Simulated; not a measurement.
# PbO: energy against strain

PbO (litharge, P4/nmm, 18.537 Å³/atom at rest, c along z) under a strain ε along c (axis z), the other axes held. PBEsol-D3(BJ) in a plane-wave DFT program (PAW, default set), 420 eV, 8×8×7 Γ-centred mesh, Fermi-Dirac smearing 0.05 eV; ions are relaxed within the symmetry of each cell.

Here s stands for strain and y for E less E0.

| strain (%) | E less E0 (meV/atom) |
|---|---|
| -1.20 | 0.29 |
| -0.60 | 0.07 |
| 0.00 | 0.00 |
| 0.60 | 0.05 |
| 1.20 | 0.26 |
| 3.00 | ? |

Problem. Using a parabola, estimate the missing y at s = 3.00 from the other rows, showing the fit.

Solution. Least squares gives y = -0.006 - 0.0133·s + 0.1944·s². Residuals (row less fit): 0.000, -0.002, 0.006, -0.006, 0.002; standard error 0.006 (degrees of freedom: 2). Twice the quadratic coefficient over the volume, 2 × 0.1944 meV × 10⁴ × 0.1602 / 18.537 Å³, is the elastic constant C33 = 34 ± 0.8 GPa. At the withheld row, y = -0.006 - 0.0133 × 3.0 + 0.1944 × 3.0² = 1.704 meV/atom. The calculation gives 1.53 meV/atom, 0.174 meV/atom below the prediction (11.4 % of the range of y in the table). The row lies outside the fitted rows, so this is an extrapolation. From the scatter of the fitted rows alone, a prediction at this place has a standard error of 0.041 meV/atom, so the miss is 4.2 times that.

One order more, fitted to all 11 runs of the series, follows each within 0.02, so the miss is the next term of a smooth law. Rows are the converged runs of the series near zero and its far end; series whose fitted rows scatter by over a few per cent of the range, as at a crossing or softening among them, aren't shown in this form. Most that stay on the fit to the last digits aren't either.
